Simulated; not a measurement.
Consider O vacancy in wurtzite BeO, neutral cell. These are PBE, PAW (plane waves to 420 eV) values and carry that method's errors.

Cell of 72 host sites held at the relaxed PBE lattice; the Γ point alone; Fermi-Dirac width 0.01 eV, spin-restricted; finite-size errors left in. No zero-point or tunnelling terms. The charge state is imposed; whether it is stable for some Fermi level was not computed. Forms of the defect that were not tried may lie lower.

Barriers: single points on a 2×2×2 k-point mesh shifted by half a step along c at the bands' geometries (they differ from the bands' own by up to 0.47 eV, and are uncertain by about as much).

The step: one O atom jumps into the vacancy from a nearby O site; the atom moves 2.70 Å along (-1.00, -1.00, 0.00) of the unit cell; the moving atom starts with neighbours Be at 1.65, 2 Be at 1.66, Be at 1.67 Å and ends with Be at 1.65, 2 Be at 1.66, Be at 1.67 Å.

### Question
Predict the migration barrier of this step from PBE, PAW.

### Answer
114.9 kcal/mol, the same both ways. At the saddle the moving atom has neighbours Be at 1.49, 2 Be at 1.90, 2 Be at 2.00 Å. The saddle point's order was not checked, and it lies on a symmetry element of the cell, where a band can be held.
